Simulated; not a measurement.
Start from LiCl in the rock salt structure (space group Fm-3m, No. 225).

```
LiCl
1.0
    0.00000     2.53210     2.53210
    2.53210     0.00000     2.53210
    2.53210     2.53210     0.00000
Li Cl
1 1
Direct
  0.00000   0.00000   0.00000
  0.50000   0.50000   0.50000
```

Cartesian axes are those of the cell as printed.

Method: DFT with PBEsol, PAW potentials and a 420 eV plane-wave cutoff, no SOC.

Perturbation: tensor shear ε_xy = +0.86 % (engineering shear γ = 0.0172); the atoms relax in the strained cell.

Problem. Predict the stress tensor and what it implies for the stiffness.

Solution. Stress of the strained cell less that of the base (GPa, compression positive):
```
   0.01   -0.44    0.00
  -0.44    0.01    0.00
   0.00    0.00   -0.01
```

Then −Δσ/γ with γ = 2ε = 0.0172 gives relaxed-ion elastic constants: C66 ≈ 26 GPa.

Whether these cells are dynamically stable was not tested.
